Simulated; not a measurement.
BeSe under load (space group I-4m2), PBEsol with spin-orbit coupling, rigid bands run with an electronic-structure code. Condition of this run: biaxial stress xx = yy = 2 GPa (compression positive) (the target of the relaxation). Band gap 2.18 eV, N_c = 1.21e19 cm⁻³ and N_v = 8.93e18 cm⁻³ at 300 K, conductivity masses along y (a = (0.00, 2.53, 2.59) Å; b = (2.53, 0.00, 2.59) Å; c = (2.53, 2.53, 0.00) Å) of 0.408 mₑ (electrons) and 0.511 mₑ (holes). Take k_BT = 0.02585 eV.

**Question.** What thermal injection velocity √(2k_BT/πm) limits a ballistic channel along the direction named?

**Answer.** 8.42e6 cm/s for electrons and 7.53e6 cm/s for holes, a ratio of √(m_h/m_e) = 1.12, for dilute carriers.

**Question.** What built-in voltage has an abrupt junction with N_A = 1e17 and N_D = 1e17 cm⁻³, all dopants ionised?

**Answer.** V_bi = E_g/e − (k_BT/e) ln(N_c N_v/(N_A N_D)) = 2.18 − 0.02585 × 9.29 = 1.94 V, for the computed gap.

**Question.** Find the intrinsic carrier density and the intrinsic Fermi level.

**Answer.** n_i = √(N_c N_v) exp(−E_g/2k_BT) = 1.04e19 × exp(−42.16) = 5.1e0 cm⁻³. The level lies (k_BT/2) ln(N_v/N_c) = -4 meV from mid-gap (positive towards the conduction band). Each 0.1 eV added to the gap lowers n_i by a factor of 6.9.

Rigid bands with the computed gap; masses take one relaxation time for all states.
